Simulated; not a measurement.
This concerns the energy of the reaction as written. Reaction: cell A → CaC8Cl (P-6m2). A negative value means that the right-hand side lies lower.

Cell A: a sheet of composition CaC8Cl laid out as a (0001) plane of CaC8Cl (P-6m2), 10 atoms, hexagonal cell of 4.95 Å (21.2 Å²), symmetry P3m1, 3.3 Å thick under 16 Å of vacuum, in-plane vectors held at the crystal's; planes from bottom to top: C8 | Ca | Cl, its two faces unlike (dipole correction applied); added, foreign or displaced atoms, within the planes: Ca bound to 4 C at 2.45–2.80 Å and 3 Cl at 2.99 Å; the host is a structure built by hand that this text hasn't matched to a measured one; spin state with PBE: no moments, k-point mesh 7×7×1.
```xyz
10
Lattice="4.9494 0.0000 0.0000 -2.4747 4.2863 0.0000 0.0000 0.0000 18.9318" Properties=species:S:1:pos:R:3 pbc="T T T"
C      0.0000     1.4262     8.0276
C      1.2403     0.7161     8.0219
C     -1.2396     3.5732     8.0276
C      0.0000     2.8575     7.9759
C      2.4747     1.4288     7.9897
C      3.7091     0.7161     8.0219
C      1.2396     3.5732     8.0276
C      2.4747     2.8541     8.0219
Ca     0.0000     2.8575    10.4292
Cl     2.4747     1.4288    11.3205
```

Reference: CaC8Cl (P-6m2), 10 atoms in the cell, a perfect crystal on lattice vectors that match the other cells'; this is a structure built by hand that this text hasn't matched to a measured one, run without spin polarization, k-point mesh 7×7×5 on the run's own vectors. A 12×12×6 mesh lowers the crystal's PBE+D3(BJ) energy by a few hundredths of an eV, so differences that small aren't resolved here.

Computed with an electronic-structure code (plane waves, PAW), the program's default PAW set, cutoff 420 eV, 500 eV for r2SCAN. The structures are at rest with PBE+D3(BJ), within the held lattices; other levels are single points on them. Neutral cells; Fermi-Dirac smearing of at most 0.05 eV in the solids, energies taken to zero width. The lattices are those relaxed with PBE+D3(BJ), so at other levels the solids can be strained, which adds to the spread. A dispersion term (D3(BJ), or D4 for r2SCAN) was computed beside these levels and is taken off wherever the name lacks it. Static lattices, no vibrational contributions. No structure search was made; lower ones may exist. No correction for cell size. The state moves with the level: A has a net moment of 0.4 μB with r2SCAN and 0.0 μB with PBE. The state moves with the level: A has a net moment of 0.4 μB with r2SCAN+D4 and 0.0 μB with PBE. Cell A was relaxed in symmetry P3m1 and the crystal in P-6m2, which keeps its carbon planes flat. Less symmetric positions, which may lie lower, weren't tried for either, and a lower crystal would make the values more negative.

Q: Predict the value from PBE+D3(BJ).

A: -0.30 eV, for cell A → CaC8Cl (P-6m2).

Q: What do the other levels give, and how wide is the spread?

A: 
```
Method     value (eV)  less PBE+D3(BJ)
---------  ----------  ---------------
PBE              0.20             0.50
r2SCAN          -0.02             0.28
r2SCAN+D4       -0.27             0.03
```

The levels span 0.50 eV, from PBE+D3(BJ) (-0.30) to PBE (0.20). PBE gives the opposite sign to PBE+D3(BJ) and r2SCAN+D4, while r2SCAN without dispersion is too close to zero for its sign to be settled on these k-point meshes.

The program is a code for electronic structure.
